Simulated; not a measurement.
Start from CdS in the zinc blende structure (space group F-43m, No. 216; a = 5.824 Å).

Now apply this change: Pt replaces 25.0 % of the S, ordered in a cell of 8 atoms (starting symmetry Cm) and fully relaxed.

Levels (PAW): PBEsol (420 eV, no spin-orbit coupling); r2SCAN (500 eV, scalar-relativistic without spin-orbit coupling); HSE06 (420 eV, spin-orbit coupling left out).

At the geometry relaxed with PBEsol, these levels gave the following band gaps, in shuffled order: (a) 0.95 eV, (b) 1.27 eV, (c) 0.66 eV.

Q: Match each gap to its level.

A: (a) r2SCAN; (b) HSE06; (c) PBEsol.

Single points use the geometry relaxed with PBEsol. HSE06 was sampled on its mesh, a few special points and the semilocal edge points, so its gap is an upper bound. Each cell is one ordered arrangement of few atoms, which overstates ordering effects compared with a random alloy. Spin-orbit coupling, missing from the scalar runs, can matter with Pt. Stability against distortions was not tested. The final runs are not spin-polarised.
